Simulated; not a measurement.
System: AlN (model structure, Fm-3m, No. 225, 6 atoms in the cell; like a known high-pressure phase). Method: PBEsol (plane waves, PAW).

Numerical settings: plane-wave cutoff 520 eV, 12×12×6 k mesh (along the axes of the cell as run), Fermi–Dirac smearing 0.01 eV, scalar-relativistic PAW data made under PBE.

Cell (relaxed at this level):

Space group Fm-3m (No. 225); a = 4.0453 Å, b = 4.0453 Å, c = 4.0453 Å, α = 90.00°, β = 90.00°, γ = 90.00°

```tsv
atom	site	symmetry	x	y	z
Al	4b	m-3m	0.5000	0.5000	0.5000
N	4a	m-3m	0.0000	0.0000	0.0000
```
(The calculation used a cell of 6 atoms; values per cell refer to that cell.)

### Question
Predict the band gap and smallest direct gap on the k points sampled.

### Answer

- band gap: 4.55 eV (indirect)
- smallest direct gap on the k points sampled: 5.63 eV

The computed numbers hold no vibrational or temperature effects.

Computing time: roughly 9 core-seconds.

A model structure was made by putting elements into a prototype or built by hand; it is no filed structure, need not be a known phase, and can be a saddle point held by its symmetry.

The program is an electronic-structure code.
